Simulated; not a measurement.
System: rock-salt YAs. Method: r²SCAN+rVV10 (PAW).

Numerical settings: plane-wave cutoff 560 eV, 16×16×16 k mesh, Fermi–Dirac smearing 0.05 eV, scalar-relativistic PAW data made under PBE.

Computed at the level's own relaxed cell.

Task: Give the computed lattice parameter a.

Result: 
- lattice parameter a: 5.804 Å

The run finds no gap.

It cost very roughly 60 core-seconds of CPU time.

The program is a quantum-chemistry and plane-wave code.
